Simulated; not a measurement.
**A computed series for NaBr: response to strain**

Base system: NaBr in the rock salt structure (space group Fm-3m, No. 225; a = 6.036 Å). Axes: x, y, z lie along the cube axes.

Strains are applied to the cell and any free atomic positions relax; under biaxial strain the out-of-plane vector relaxes too.

Calculations: PBE (plane waves to 420 eV, PAW, without spin-orbit coupling).

Notes on the quantities. pressure: mean of the normal stresses, compression positive.

| variant | band gap | pressure | volume per atom |
|---|---|---|---|
| base | 4.07 eV | 0.00 GPa | 27.49 Å³ |
| biaxial strain −4.38 %, plane normal [001], relaxed out of plane | 4.23 eV | 1.73 GPa | 25.76 Å³ |
| biaxial strain +0.61 %, plane normal [001], relaxed out of plane | 4.04 eV | -0.17 GPa | 27.74 Å³ |
| biaxial strain +2.76 %, plane normal [001], relaxed out of plane | 3.94 eV | -0.65 GPa | 28.64 Å³ |
| biaxial strain +4.73 %, plane normal [001], relaxed out of plane | 3.86 eV | -0.97 GPa | 29.49 Å³ |
| biaxial strain +3.71 %, plane normal [111], relaxed out of plane | ___ | ___ | ___ |
| isotropic strain +2.44 % | 3.88 eV | -1.19 GPa | 29.55 Å³ |
| isotropic strain +4.97 % | 3.70 eV | -2.02 GPa | 31.79 Å³ |
| uniaxial strain ε_xx = +1.05 % | 4.03 eV | -0.19 GPa | 27.78 Å³ |
| tensor shear ε_xz = −3.73 % | 3.89 eV | 0.01 GPa | 27.45 Å³ |

Q: Some entries are withheld; estimate them.

A: 
- biaxial strain +3.71 %, plane normal [111], relaxed out of plane, band gap: 3.78 eV
- biaxial strain +3.71 %, plane normal [111], relaxed out of plane, pressure: -0.75 GPa
- biaxial strain +3.71 %, plane normal [111], relaxed out of plane, volume per atom: 28.67 Å³

Stability against distortions was not tested.

The program is an electronic-structure code.
